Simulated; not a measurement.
System: N vacancy in beta Ge3N4 (charge state +1). All values below come from PBE, PAW (plane waves to 420 eV).

Cell of 84 host sites held at the relaxed PBE lattice; one k-point at (0.250, 0.250, 0.250); Fermi-Dirac width 0.01 eV, spin-restricted; finite-size errors left in. Energies are static. The charge state is imposed; whether it is stable for some Fermi level was not computed. Forms of the defect that were not tried may lie lower.

Barriers: single points on a 2×2×2 k-point mesh shifted by half a step along c at the bands' geometries.

A. a nearby N atom hops onto the vacant site (strongly reconstructed ends); the atom moves 3.04 Å along (0.38, 0.02, 0.00) of the unit cell; the moving atom starts with neighbours Ge at 1.86, 2 Ge at 1.87 Å and ends with Ge at 1.82, 2 Ge at 1.86 Å; the start lies 0.16 eV above the lowest site run; saddle order not checked, on a symmetry element.
B. a nearby N atom hops onto the vacant site (strongly reconstructed ends); the atom moves 3.00 Å along (0.33, 0.30, -0.50) of the unit cell; at the end one Ge stands off the lattice site; the moving atom starts with neighbours Ge at 1.85, Ge at 1.86, Ge at 1.89 Å and ends with 2 Ge at 1.85, Ge at 1.86 Å; the start lies 0.16 eV above the lowest site run; saddle order not checked.
C. a nearby N atom hops onto the vacant site (strongly reconstructed ends); the atom moves 2.97 Å along (-0.36, -0.37, 0.00) of the unit cell; the moving atom starts with neighbours 3 Ge at 1.87 Å and ends with Ge at 1.81, Ge at 1.85, Ge at 1.86 Å; the start lies 0.16 eV above the lowest site run; saddle order not checked, on a symmetry element.

A band can be held on a symmetry element, so unchecked saddle points there may be too high.

Question: Order them by forward barrier (lowest first) at the level PBE, PAW.

Answer: A (2.51 eV), C (2.60 eV), B (3.39 eV)
